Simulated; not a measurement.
System: cubic perovskite CsCdF₃. Method: revPBE (PAW).

Run with plane-wave cutoff 520 eV, scalar-relativistic PAW data made under PBE.

Computed at the level's own relaxed cell.

Problem. What does this level give for the equilibrium volume per atom and lattice parameter a?

Solution. 
- equilibrium volume per atom = 19.84 Å³/atom
- lattice parameter a = 4.629 Å

Note: the relaxation could not lower the start's symmetry, so the cell can be a saddle point above a distorted one.

Spin–orbit coupling is not included.
